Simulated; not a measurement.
Data:

```
CELL_PARAMETERS angstrom
      3.70296     0.00000     0.00000
     -1.85148     3.20685     0.00000
      0.00000     0.00000     6.07551
ATOMIC_POSITIONS crystal
  Zn 0.66667 0.33333 0.99950
  Zn 0.33333 0.66667 0.49950
  S  0.66667 0.33333 0.62570
  S  0.33333 0.66667 0.12570
```

This is wurtzite ZnS with its lattice lengths compressed by 2.7% from the relaxed cell (about 7.7 GPa); only the atoms were relaxed, at fixed cell. No spin polarisation.

Method: r2SCAN (PAW, no spin-orbit coupling). Settings: 10×10×6 k-points, 0.05 eV Fermi–Dirac smearing.

**Question.** Predict the band gap and gap character.

**Answer.** The band gap is 3.18 eV and the gap character is direct at Γ.

Each relaxation kept the symmetry of its starting cell; stability was not tested.
